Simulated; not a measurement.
# PBE against PBEsol: Mg2Ge, uniaxial stress, 5 GPa tension along z

The parent structure is Mg2Ge in the anti-fluorite structure (space group Fm-3m, No. 225; a = 6.4212 Å). Axes: x, y, z lie along the cube axes.

(Cell as relaxed with PBE.)

Levels (PAW, earlier PAW set): PBE (420 eV, without spin-orbit coupling); PBEsol (420 eV, spin-orbit coupling left out).

Each level relaxes its own structure.

```csv
base,PBE,PBEsol
volume per atom,22.06 Å³,21.48 Å³
lattice parameter a,12.134 bohr,12.026 bohr
band gap,0.17 eV,0.08 eV
```

Modification: uniaxial stress, 5 GPa tension along z, with the cell and atoms free to relax against it.

```csv
quantity,PBE,PBEsol
shortest interatomic distance,5.325 bohr,5.273 bohr
energy relative to the base (free energy F),+19 meV/atom,+17 meV/atom
band gap,zero,zero
```

PBE's shortest interatomic distance lies 0.052 bohr above PBEsol's (1.0 %); PBE's energy relative to the base lies 1.5 meV/atom above PBEsol's; the two agree on the band gap. Neither level is exact; PBEsol is the comparison here, not a measurement.

Load acts through the strain it causes; cell and atoms are relaxed under it. Stability under load was not tested beyond the relaxation. All final runs are without spin polarisation. Gaps under 0.05 eV, about the width of the smearing, are given as zero. The zero or small gap of Mg2Ge can change with the level of theory.
